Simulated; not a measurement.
Consider HgS (space group P3_221, No. 154; a = 4.465 Å, c = 9.758 Å; made of chains). Axes: x lies along a and z along c of the hexagonal cell.

Structures relaxed with PBE/PAW, scalar-relativistic without spin-orbit coupling.

Base:

Simulated powder pattern, Co Kα, λ = 1.79026 Å (kinematic, ideal powder, no thermal factors, no anomalous dispersion; the 10 strongest lines at most, above 2 %, up to 2θ = 90°):

```tsv
2θ (°)	I/Imax (%)	hkl
26.77	19	(100)
28.84	100	(101)
31.95	22	(003)
34.36	74	(012)
42.15	20	(103)
48.58	23	(111)
51.42	25	(104)
56.33	18	(201)
58.20	17	(113)
59.74	17	(022)
```

Modification: the symmetric strain tensor [-0.0299 -0.0087 -0.0125; -0.0087 -0.0142 0.0026; -0.0125 0.0026 0.0029]; the atoms relax in the strained cell.

After the change:

Simulated powder pattern, Co Kα, λ = 1.79026 Å (kinematic, ideal powder, no thermal factors, no anomalous dispersion; the 10 strongest lines at most, above 2 %, up to 2θ = 90°):

| 2θ (°) | I/Imax (%) | hkl |
|---|---|---|
| 29.07 | 100 | (-1 1 1) |
| 29.25 | 99 | (0 1 -1) |
| 29.91 | 94 | (101) |
| 31.86 | 85 | (003) |
| 34.56 | 95 | (012) |
| 34.75 | 95 | (1 0 -2) |
| 35.17 | 94 | (1 -1 2) |
| 51.00 | 32 | (-1 1 4) |
| 51.67 | 32 | (0 1 -4) |
| 52.37 | 32 | (104) |

The indices refer to the base's conventional cell; one index is shown for lines that coincide. The space group is now P1 (No. 1).

Whether these cells are dynamically stable was not tested. No dispersion term is included, though the crystal is made of layers, chains or molecules, so its spacings can come out too wide.
